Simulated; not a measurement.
Subject: the strain energy of GaN, cell A over cell B. The value is E(A) − E(B), in meV per atom.

A: GaN (wurtzite, P6₃mc), 4 atoms in the cell, strained: lattice held at the given values, k-point mesh 10×10×6 on the run's own vectors.
```
GaN
1.0
    3.31649     0.00000     0.00000
   -1.65824     2.87216     0.00000
    0.00000     0.00000     5.08851
Ga N
2 2
Direct
  0.66667   0.33333   0.49435
  0.33333   0.66667   0.99435
  0.66667   0.33333   0.88065
  0.33333   0.66667   0.38065
```

B: GaN (wurtzite, P6₃mc), 4 atoms in the cell, strained: lattice held at the given values, k-point mesh 11×11×6 on the run's own vectors.
```
GaN
1.0
    3.18893     0.00000     0.00000
   -1.59446     2.76169     0.00000
    0.00000     0.00000     5.19236
Ga N
2 2
Direct
  0.66667   0.33333   0.49908
  0.33333   0.66667   0.99908
  0.66667   0.33333   0.87592
  0.33333   0.66667   0.37592
```

Computed with an electronic-structure code (plane waves, PAW), its PAW set soft_1, cutoff 420 eV, 500 eV for r2SCAN. The structures are at rest with PBE, within the held lattices; other levels are single points on them. HSE06 runs on coarser k-point meshes, mended by the PBE difference between the two meshes. Neutral cells; Fermi-Dirac smearing of at most 0.05 eV in the solids, energies taken to zero width. The lattices are those relaxed with PBE or held as stated, so at other levels the solids can be strained, which adds to the spread. A dispersion term (D3(BJ), or D4 for r2SCAN) was computed beside these levels and is taken off wherever the name lacks it. Static lattices, no vibrational contributions.

Problem. What is the computed value (HSE06)?

Solution. 50 meV/atom for A less B, so GaN (wurtzite, P6₃mc) (B) lies lower.

Problem. What do the other levels give, and how wide is the spread?

Solution. 
```
Level   value (meV/atom)  less HSE06
------  ----------------  ----------
PBE                   23         -27
r2SCAN                51           1
```

The levels shown span 28 meV/atom, from PBE (23) to r2SCAN (51).

The program is a first-principles code.
